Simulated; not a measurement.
Consider a periodic stack without vacuum, rock-salt TiN (0 0 1) on silicon (0 0 1), 2 Bi added to 5 surface sites at each interface (film strained to the substrate, started from cuts of the bulks and a machine-learned relaxation; slabs Si60 and N48Ti48Bi4, which can lie off the formulas): substrate slab Si60, film N48Ti48Bi4, surface cells [[-3, -1], [-1, -2]] and [[0, -2], [4, 2]], film strained by +1.8 and +1.8 %, outermost planes Si/Si and NTi/NTi as cut, which need not be the usual terminations and can put a slab off its formula. Its start:

```xyz
160
Lattice="8.6487 -0.0005 -0.0555 -0.0005 8.6475 -0.1490 -1.9498 0.2737 34.0592" Properties=species:S:1:pos:R:3 pbc="T T T"
Si     6.8704     4.9728     2.1752
Si     3.2443     6.6009     2.5230
Si     5.0481     1.5518     2.6268
Si     1.5833     3.3639     2.2044
Si    -0.0793     8.3410     2.1826
Si     4.6938     5.2608     1.1917
Si     1.3182     6.7268     1.0967
Si     3.7866     3.0264     1.2489
Si     0.1202     4.6238     0.7608
Si     6.7615     0.8371     1.2589
Si     7.7651     2.4137     5.0524
Si     4.2682     4.1416     5.1369
Si     5.9297     7.6164     5.0368
Si     2.4121     0.7159     5.1425
Si     0.6783     5.8777     5.0704
Si     6.0487     3.3559     3.7664
Si     2.4354     4.8658     3.8570
Si     4.1374     8.4225     3.7339
Si     0.7862     1.5595     3.5974
Si     7.5810     6.7281     3.5969
Si     6.8274     5.0515     7.8091
Si     3.3351     6.8084     7.7766
Si     5.1094     1.5870     7.8494
Si     1.6636     3.3380     7.8502
Si    -0.1139     8.5335     7.7798
Si     5.0878     5.9165     6.4578
Si     1.5789     7.6403     6.3933
Si     3.3700     2.4249     6.4893
Si    -0.0964     4.1624     6.4969
Si     6.8383     0.7352     6.4663
Si     7.7032     2.5417    10.5505
Si     4.2373     4.2521    10.5557
Si     5.9797     7.6865    10.4935
Si     2.5261     0.7774    10.6203
Si     0.7892     5.9802    10.5642
Si     5.9474     3.3498     9.1908
Si     2.5003     5.0907     9.1882
Si     4.2489     8.5387     9.1122
Si     0.7848     1.6379     9.2533
Si     7.7074     6.8210     9.1285
Si     6.7893     5.1997    13.4017
Si     3.5002     6.8790    13.3344
Si     5.1239     1.6891    13.2489
Si     1.5842     3.4570    13.2531
Si    -0.0182     8.5408    13.1695
Si     5.1324     5.9768    11.9079
Si     1.7478     7.6869    11.8958
Si     3.3556     2.5529    11.9394
Si    -0.1685     4.3299    11.9727
Si     6.8890     0.8121    11.9285
Si     7.4886     2.0060    15.9011
Si     3.7592     3.4589    15.7355
Si     6.3506     8.4431    16.1905
Si     2.7757     1.2478    15.7757
Si     0.7599     6.1064    15.9406
Si     5.9384     3.3741    14.7373
Si     2.4868     5.1636    14.6474
Si     4.4958     8.6516    14.6143
Si     0.7690     1.6995    14.5944
Si     7.6387     7.0546    14.6673
N      0.4097     4.9615    22.2413
N      4.7410     4.9614    22.2174
N      2.5780     7.1250    22.1818
N      6.8964     7.1242    22.1583
N      0.4153     0.6338    22.3170
N      4.7431     0.6403    22.2863
N      2.5806     2.8025    22.2665
N      6.8992     2.8018    22.2380
N      2.5814     4.9377    20.1274
N      6.8688     4.9326    20.0984
N      4.7281     7.0829    20.0729
N      0.3645     7.0494    20.1321
N      2.6054     0.6628    20.2595
N      6.8941     0.6079    20.1730
N      4.7289     2.7700    20.1334
N      0.3916     2.7069    20.2410
N      0.4402     5.0336    26.4553
N      4.7672     5.0353    26.4184
N      2.6058     7.1968    26.4088
N      6.9287     7.1954    26.3702
N      0.4409     0.7117    26.5346
N      4.7680     0.7119    26.5015
N      2.6018     2.8753    26.4807
N      6.9272     2.8726    26.4435
N      2.5898     4.9984    24.3712
N      6.9147     5.0001    24.3522
N      4.7524     7.1615    24.3253
N      0.4294     7.1606    24.3432
N      2.5904     0.6775    24.4388
N      6.9167     0.6739    24.4253
N      4.7534     2.8381    24.3964
N      0.4283     2.8362    24.4243
N      0.4641     5.0959    30.6953
N      4.7922     5.1162    30.6754
N      2.6823     7.2633    30.6273
N      6.9559     7.2711    30.6392
N      0.4571     0.8014    30.7769
N      4.8232     0.7561    30.7280
N      2.5783     2.9843    30.6667
N      6.9543     2.9403    30.7095
N      2.6174     5.0740    28.5784
N      6.9428     5.0734    28.5635
N      4.7833     7.2325    28.5234
N      0.4580     7.2320    28.5727
N      2.6178     0.7490    28.6630
N      6.9435     0.7463    28.6261
N      4.7780     2.9110    28.6055
N      0.4507     2.9104    28.6286
Ti     2.5302     4.9893    22.2704
Ti     6.9388     4.9672    22.2513
Ti     4.7017     7.1425    22.2321
Ti     0.4545     7.1260    22.2346
Ti     2.5472     0.6143    22.3237
Ti     6.9321     0.6408    22.3277
Ti     4.7180     2.7849    22.3033
Ti     0.4392     2.7919    22.3126
Ti     0.3394     4.9636    20.2098
Ti     4.7552     4.9168    20.2564
Ti     2.6387     7.0423    20.1498
Ti     6.8489     7.0859    20.1757
Ti     0.3365     0.6111    20.2950
Ti     4.7626     0.6181    20.3081
Ti     2.5981     2.7731    20.2849
Ti     6.8715     2.7771    20.2616
Ti     2.6045     5.0380    26.4677
Ti     6.9267     5.0360    26.4500
Ti     4.7782     7.1901    26.4219
Ti     0.4311     7.1894    26.4475
Ti     2.6072     0.7132    26.5486
Ti     6.9283     0.7106    26.5195
Ti     4.7784     2.8810    26.4936
Ti     0.4282     2.8785    26.5262
Ti     0.4156     4.9970    24.3639
Ti     4.7646     4.9952    24.3233
Ti     2.6103     7.1529    24.3017
Ti     6.8916     7.1579    24.2727
Ti     0.4171     0.6658    24.4350
Ti     4.7666     0.6777    24.3949
Ti     2.5990     2.8521    24.3736
Ti     6.9061     2.8404    24.3495
Ti     2.6327     5.1124    30.5535
Ti     6.9498     5.1068    30.5539
Ti     4.8205     7.2463    30.4837
Ti     0.4307     7.2295    30.5995
Ti     2.6246     0.7617    30.6783
Ti     6.9528     0.7761    30.5910
Ti     4.8478     2.9970    30.6217
Ti     0.4316     2.9673    30.5891
Ti     0.4613     5.0974    28.5470
Ti     4.7702     5.0449    28.5192
Ti     2.5842     7.2722    28.5117
Ti     6.9756     7.2323    28.4675
Ti     0.4969     0.7165    28.6368
Ti     4.7400     0.7775    28.6103
Ti     2.6380     2.8750    28.5909
Ti     6.9184     2.9068    28.5411
Bi     1.6455     8.1951    17.5286
Bi     0.5371     3.7906    17.4200
Bi     1.5746     7.5001    33.5628
Bi     3.5934     2.2932    33.3084
```

The start was prepared with a machine-learned potential, and the result is one local minimum, with the in-plane cell held and forces under 0.04 eV/Å; the film can end far from its bulk form.

These are PBE (plane waves to 420 eV, PAW) values and carry that method's errors. No spin–orbit coupling; the runs are not spin-polarised. Its k-point mesh 3×3×1, Fermi–Dirac width 0.05 eV.

### Question
Predict the relaxed interface.

### Answer
| Property | Result |
|---|---|
| interface area | 74.8 Å² |
| period | 34.08 Å |
| heights between the nearest atoms of the two slabs at the two interfaces | 1.11 and 1.25 Å |
| Bi–Si contacts across the interfaces within 1.22 times the sum of covalent radii | 9, mean 2.83 Å |
| estimate of the barrier | withheld, since the Fermi level falls at or inside a band of the host, which a slab this thin can't settle |
